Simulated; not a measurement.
Reference: TiS (P6_3/mmc), PBEsol, DFPT electron-phonon coupling, linearised Boltzmann equation (plane waves, PAW, scalar-relativistic); geometry: relaxed with this functional, without spin-orbit coupling.

TiS has the hexagonal space group P6₃/mmc (No. 194), the NiAs type structure, Pearson symbol hP4. Cell: a = b = 3.2063 Å, c = 6.4079 Å, α = β = 90.00°, γ = 120.00°. Ti on 2a is surrounded by 6 S at 2.448 Å (octahedral). S on 2c is surrounded by 6 Ti at 2.448 Å (trigonal prismatic). (Neighbours: up to the widest gap in distance over summed covalent radii, below 1.35, at either atom; cation-cation and far metal-metal contacts left out.)

The resistivity at 300 K is 35 μΩ·cm.

### Question
Swap S for Se, keeping the structure type. How do these values move?

### Answer
TiSe (P6_3/mmc): volume per atom 14.3 to 16.5 Å³; resistivity at 300 K stays about the same within what the meshes resolve (35 μΩ·cm to 41 μΩ·cm).

### Question
Replace Ti by Ni on the same sites and relax. What happens?

### Answer
NiS (P6_3/mmc): volume per atom 14.3 to 12.7 Å³; resistivity at 300 K rises (35 μΩ·cm to 42 μΩ·cm).

### Question
Replace S by As on the same sites and relax. What happens?

### Answer
TiAs (P6_3/mmc): volume per atom 14.3 to 17.1 Å³; resistivity at 300 K rises (35 μΩ·cm to 43 μΩ·cm).

Moves up to 17 % count as about the same. Metals; harmonic phonons alone scatter; means over directions. Halving the electron mesh moves these values by up to 11 %; q meshes are mostly untested. Some of the runs warned that the eigensolver left states short of its tolerance. Spin-orbit coupling is left out.

Formula and space group known from diffraction (Crystallography Open Database), not checked to be the room-temperature form: NiS (P6_3/mmc), TiAs (P6_3/mmc), TiS (P6_3/mmc), TiSe (P6_3/mmc). Treated as nonmagnetic (a ferromagnetic start lost its moment, other orders weren't tried): NiS (P6_3/mmc).
